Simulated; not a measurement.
PbTiO3 (tetragonal perovskite), crystal, 90 atoms, at several temperatures near zero pressure, 1.4 to 1.8 ps sampled at each; residual pressures blur the volumes. Calculation: PBE (plane waves, PAW). Each row is a separate MD run. k-points: Γ only; no spin polarisation or spin-orbit coupling. On one frame of each DFT run, denser k-meshes moved the pressure by -0.11 to -0.10 GPa and the forces by up to 0.02 eV/Å rms. Nuclei are classical. PBE strongly exaggerates this phase's tetragonal stretch and its volume. E is the internal energy, ions' kinetic energy included. Block errors of the runs reach ±2 K and ±0.04 GPa; they miss slow fluctuations and the cell's size. Left out after checks: 1170 K (a distorted cell); 1300 K (a distorted cell); 1440 K (a distorted cell); 980 K (roughly beyond this phase's range of stability). Runs that failed, or whose walks weren't shown free of jumps between electronic states, aren't listed. In preparation the cell's angles were held.

```tsv
T (K)	P (GPa)	V (Å³/atom)	E − E(first row) (meV/atom)	first peak of g(O-Ti) (Å)	its height	mean gap at the supercell's Γ (eV)
309	-0.15	14.38	0	1.74	7.0	2.36
534	0.05	14.46	59	1.76	4.8	2.24
747	0.04	14.40	?	1.97	6.8	?
```

Problem. Fit E and gap linearly in T on the other rows and predict the withheld entries (an extrapolation); show the fit.

Solution. 
- Internal energy (meV/atom): the line through the two other rows gives E = -81.03 + 0.262 × T, so 115 at T = 747. The run gave 115, 0 above the line (0 % of the span of this column). The slope is a heat capacity of 3.0 k_B per atom (3 in the classical harmonic limit).
- Gap (eV): the line through the two other rows gives gap = 2.525 − 0.000533 × T, so 2.13 at T = 747. The run gave 2.16, 0.03 above the line (17 % of the span of this column). These gaps belong to each run's own volume and to the cell's Γ point alone.
- The peak's height can't be extrapolated this way: in the two colder runs the first peak is the short Ti–O bond along the polar axis (1.74 to 1.76 Å), while the one listed at 747 K lies at 1.97 Å and belongs to other, longer Ti–O bonds.
